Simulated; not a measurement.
A computed series for Ba: response to strain

Consider Ba in the bcc (W type) structure (space group Im-3m, No. 229; relaxed with 0.1 eV smearing).

```
Ba
1.0
   -2.44095     2.44095     2.44095
    2.44095    -2.44095     2.44095
    2.44095     2.44095    -2.44095
Ba
1
Direct
  0.00000   0.00000   0.00000
```

Cartesian axes are those of the cell as printed.

Strains are applied to the cell and any free atomic positions relax.

Calculations: PBEsol (PAW; 420 eV plane waves; spin-orbit coupling left out).

Notes on the quantities. pressure: mean of the normal stresses, compression positive; energy relative to the base: free energy F.

```tsv
variant	volume per atom	pressure	energy relative to the base
base	58.17 Å³	0.0 GPa	0 meV/atom
uniaxial strain ε_zz = −2.50 %	56.72 Å³	0.2 GPa	+1.6 meV/atom
uniaxial strain ε_zz = −2.00 %	57.01 Å³	0.2 GPa	?
uniaxial strain ε_zz = −1.00 %	57.59 Å³	0.1 GPa	+0.3 meV/atom
uniaxial strain ε_zz = −0.50 %	57.88 Å³	0.1 GPa	+0.1 meV/atom
uniaxial strain ε_zz = +1.00 %	58.76 Å³	-0.1 GPa	+0.2 meV/atom
uniaxial strain ε_zz = +1.50 %	59.05 Å³	-0.1 GPa	+0.5 meV/atom
uniaxial strain ε_zz = +2.00 %	59.34 Å³	-0.2 GPa	?
uniaxial strain ε_zz = +2.50 %	59.63 Å³	-0.2 GPa	+1.3 meV/atom
uniaxial strain ε_zz = +3.00 %	59.92 Å³	-0.2 GPa	?
```

Complete the table.


- uniaxial strain ε_zz = −2.00 %, energy relative to the base: +1.0 meV/atom
- uniaxial strain ε_zz = +2.00 %, energy relative to the base: +0.8 meV/atom
- uniaxial strain ε_zz = +3.00 %, energy relative to the base: +1.8 meV/atom

Stability against distortions was not tested.
